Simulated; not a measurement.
Consider AlP in the zinc blende structure (space group F-43m, No. 216; a = 5.5078 Å).

Levels (PAW): PBE (420 eV, spin-orbit coupling left out); r2SCAN (500 eV, scalar-relativistic without spin-orbit coupling).

The geometry is relaxed with PBE.

- PBE band gap = 1.63 eV
- PBE hole mass = 0.19, 0.56, 0.56 mₑ (at Γ)
- PBE smallest direct gap = 3.09 eV
- PBE gap character = indirect, Γ → X

Task: How does going to r2SCAN change the band gap, hole mass, smallest direct gap and gap character?

Result: The band gap goes up by 0.323 eV to 1.96 eV; the hole mass (degenerate bands, along [100]) becomes 0.21, 0.55, 0.55 mₑ (at Γ) (PBE: 0.19, 0.56, 0.56 mₑ (at Γ)); the smallest direct gap increases by 0.677 eV to 3.76 eV; the gap character stays indirect, Γ → X.

Single points use the geometry relaxed with PBE. Effective masses come from finite differences of ±0.01 Å⁻¹. Stability against distortions was not tested.
